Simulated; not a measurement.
Start of a relaxation of CdI2 on CdI2 on CdI2 (CdI2 octahedral (1T); facing atoms over hollows or bridges):

```yaml
crystal:
  lattice:
    - [4.24647, 0.00000, 0.00000]
    - [-2.12323, 3.67755, 0.00000]
    - [0.00000, 0.00000, 34.52000]
  atoms:
    - { symbol: I, position: [0.66667, 0.33333, 0.26072] }
    - { symbol: Cd, position: [0.00000, 0.00000, 0.31054] }
    - { symbol: I, position: [0.33333, 0.66667, 0.36037] }
    - { symbol: I, position: [0.66667, 0.33333, 0.45017] }
    - { symbol: Cd, position: [0.00000, 0.00000, 0.50000] }
    - { symbol: I, position: [0.33333, 0.66667, 0.54983] }
    - { symbol: I, position: [0.66667, 0.33333, 0.63963] }
    - { symbol: Cd, position: [0.00000, 0.00000, 0.68946] }
    - { symbol: I, position: [0.33333, 0.66667, 0.73928] }
```

Calculation: PBE+D3(BJ) (plane waves to 420 eV, PAW). Scalar-relativistic, without spin–orbit coupling. Its k-point mesh 9×9×1, Fermi–Dirac width 0.01 eV. A dipole correction is on.

Held fixed: the whole cell; free forces relaxed under 0.012 eV/Å.

Q: What does it relax into, and how much energy is released?

A: The energy falls by 0.034 eV, and the end has space group P-3m1, which the start had and the run cannot lower; the largest move of an atom within the cell is 0.301 Å (I1).

```yaml
crystal:
  lattice:
    - [4.24647, 0.00000, 0.00000]
    - [-2.12323, 3.67755, 0.00000]
    - [0.00000, 0.00000, 34.52000]
  atoms:
    - { symbol: I, position: [0.66667, 0.33333, 0.25200] }
    - { symbol: Cd, position: [0.00000, 0.00000, 0.30227] }
    - { symbol: I, position: [0.33333, 0.66667, 0.35238] }
    - { symbol: I, position: [0.66667, 0.33333, 0.44993] }
    - { symbol: Cd, position: [0.00000, 0.00000, 0.50001] }
    - { symbol: I, position: [0.33333, 0.66667, 0.55010] }
    - { symbol: I, position: [0.66667, 0.33333, 0.64761] }
    - { symbol: Cd, position: [0.00000, 0.00000, 0.69772] }
    - { symbol: I, position: [0.33333, 0.66667, 0.74798] }
```
